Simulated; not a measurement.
Consider KI in the zinc blende structure (space group F-43m, No. 216; a = 7.850 Å; a hypothetical phase, not in the database extracts checked).

Computed with PBEsol (plane waves to 420 eV, PAW, spin-orbit coupling left out).

Base values:

- Smallest direct gap: 3.98 eV
- Volume per atom: 60.48 Å³
- Gap character: nearly direct at Γ (the valence band maximum lies off Γ, only 5 meV higher)
- Electron mass: 0.44 mₑ (at Γ)

Modification: a hydrostatic pressure of 10 GPa.

Problem. How does this affect the smallest direct gap, volume per atom, gap character and electron mass?

Solution. The smallest direct gap goes up by 0.716 eV (3.98 eV → 4.69 eV); the volume per atom decreases by 21.97 Å³ to 38.51 Å³; the gap character goes from nearly direct at Γ to clearly indirect, X → Γ; the electron mass becomes 0.36 mₑ (at Γ) (base: 0.44 mₑ (at Γ)).

With I present, leaving out spin-orbit coupling can change the band edges. Load acts through the strain it causes; cell and atoms are relaxed under it. Masses are band curvatures over ±0.01 Å⁻¹ around the edge. Whether these cells are dynamically stable was not tested. Competing high-pressure phases were not computed.

The program is a first-principles code.
